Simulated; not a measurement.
Time series of an NVE run of NaCl (rock salt), cell Na32Cl32, started from the crystal [in the run: it stayed crystalline; density 2.00 g/cm³, volume +8 % from the start crystal's]. Computed with PBE (plane waves, PAW). Free energies are counted from the first row's. On the run's last frame a denser k-mesh moved the forces by 0.001 eV/Å rms, the static pressure by -0.02 GPa and the free energy by -1 meV/atom, which is about how far such values are converged.

| t (fs) | F − F0 (eV) | E_kin (eV) | P (GPa) | gap at the supercell's Γ (eV) |
|---|---|---|---|---|
| 0.0 | 0.000 | 2.544 | -0.01 | 4.59 |
| 112.0 | 0.305 | 2.240 | 0.08 | 4.54 |
| 224.0 | -0.064 | 2.608 | -0.19 | 4.47 |
| 336.0 | 0.340 | 2.204 | -0.08 | 4.47 |
| 448.0 | -0.161 | 2.706 | -0.07 | 4.57 |
| 560.0 | 0.015 | 2.529 | -0.11 | 4.56 |
| 672.0 | 0.392 | 2.152 | 0.01 | 4.46 |
| 784.0 | -0.130 | 2.674 | -0.21 | 4.50 |
| 896.0 | -0.028 | 2.573 | -0.14 | 4.50 |
| 1008.0 | 0.100 | 2.444 | 0.06 | 4.62 |
| 1120.0 | 0.242 | 2.303 | -0.02 | 4.35 |
| 1232.0 | 0.086 | 2.458 | -0.11 | 4.51 |
| 1344.0 | 0.057 | 2.488 | -0.03 | 4.47 |
| 1456.0 | -0.138 | 2.683 | -0.12 | 4.53 |
| 1568.0 | 0.227 | 2.318 | -0.03 | 4.32 |
| 1680.0 | 0.124 | 2.421 | -0.01 | 4.53 |
| 1792.0 | 0.021 | 2.524 | -0.11 | 4.59 |
| 1904.0 | 0.002 | 2.542 | 0.01 | 4.59 |
| 2016.0 | 0.090 | 2.455 | 0.00 | 4.47 |
| 2128.0 | 0.151 | 2.394 | -0.07 | 4.50 |
| 2240.0 | 0.078 | 2.466 | 0.07 | 4.67 |
| 2352.0 | 0.312 | 2.232 | -0.01 | 4.53 |
| 2464.0 | -0.030 | 2.575 | -0.01 | 4.58 |
| 2576.0 | 0.079 | 2.466 | 0.00 | 4.60 |
| 2688.0 | -0.015 | 2.559 | -0.13 | 4.57 |
| 2800.0 | -0.003 | 2.548 | -0.02 | 4.57 |
| 2912.0 | -0.072 | 2.616 | -0.06 | 4.57 |
| 3024.0 | -0.074 | 2.618 | -0.13 | 4.52 |
| 3136.0 | 0.075 | 2.469 | -0.11 | 4.43 |
| 3248.0 | 0.120 | 2.425 | -0.02 | 4.55 |
| 3360.0 | -0.187 | 2.731 | -0.08 | 4.65 |
| 3472.0 | -0.263 | 2.807 | -0.15 | 4.53 |

Q: Estimate the mean temperature and pressure of the run and judge its energy conservation.

A: With 3N − 3 = 189 degrees of freedom, T = 2⟨E_kin⟩/((3N − 3)k_B) = 310 ± 1 K over all steps; mean pressure -0.07 ± 0.01 GPa; F + E_kin drifts by 0.00 meV/atom per ps, negligible against the kinetic energy of 40 meV/atom. The gap at the supercell's Γ point averages 4.53 eV.
